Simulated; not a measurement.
Start from MgTe in the wurtzite structure (space group P6_3mc, No. 186; a = 4.576 Å, c = 7.457 Å).

Level of theory: r2SCAN (PAW; 500 eV plane waves; scalar-relativistic without spin-orbit coupling).

For the base:

```
Property                            Value
----------------------------  -----------
Gap between the host's bands      3.16 eV
Gap character                 direct at Γ
```

Perturbation: electron doping at 1.0×10^21 cm⁻³ (0.135 per cell), with a uniform compensating background at fixed cell and a 300 K Fermi–Dirac width.

Q: Estimate the effect on the Fermi level from band edge.

A: The Fermi level relative to the doped band's edge (positive inside the band; to 0.05 eV) is +0.55 eV.

Q: Predict the new gap between the host's bands.

A: The gap between the host's bands shrinks by 0.027 eV to 3.14 eV.

Q: What happens to the gap character?

A: The gap character remains direct at Γ.

Charged cell with a jellium background: band edges are those of the host's band count, energies are not comparable with the neutral cell, and many-body gap narrowing is missing. With Te present, leaving out spin-orbit coupling can change the band edges. Whether these cells are dynamically stable was not tested.
